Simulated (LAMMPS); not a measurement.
Quenches with several potentials: a melt of Cu (fcc) with 50 % of Cu sites Ni, cooled from 2160 K to 300 K at 1e+12 K/s, at zero pressure.

Interatomic potentials used:
- EAM-type CuNi.eam.alloy: classical MD, pair style eam/alloy, file CuNi.eam.alloy (LAMMPS); Onat and Durukanoglu, J Phys Cond Matt, 26, 035404 (2014)
- EAM-type smf7: classical MD, pair style eam, the elements' _smf7.eam files (smf7) (LAMMPS); Foiles, Phys Rev B 32, 7685 (1985)
- EAM-type universal-3 set of Foiles, Baskes and Daw: classical MD, pair style eam, the elements' _u3.eam files (universal-3 set of Foiles, Baskes and Daw) (LAMMPS); Foiles et al, Phys Rev B, 33, 7983 (1986)

```tsv
potential	state	density	coordination number of Cu by Ni	most common Cu-Cu-Ni angle	energy above the crystal	rough cost (ms per atom and simulated ps)
EAM-type CuNi.eam.alloy	crystallised	8.63 g/cm³ (one sample)	6.03 (counted to 3.10 Å)	at the 3° bin centred on 61.5°, after smoothing over three bins (mean of all 97°)	0.026 eV/atom	0.3 to 1
EAM-type smf7	crystallised	8.52 g/cm³ (one sample)	5.34 (counted to 3.10 Å)	-	-	0.3 to 1
EAM-type universal-3 set of Foiles, Baskes and Daw	crystallised	8.72 g/cm³ (one sample)	6.06 (counted to 3.14 Å)	at the 3° bin centred on 58.5°, after smoothing over three bins (mean of all 97°)	0.037 eV/atom	0.3 to 1
```

Costs are rough: whole-run CPU time with set-up and analysis, from shared machines, in bands a factor of about three wide.

Caution: the cell keeps the atom count and shape of the starting crystal, which eases freezing.
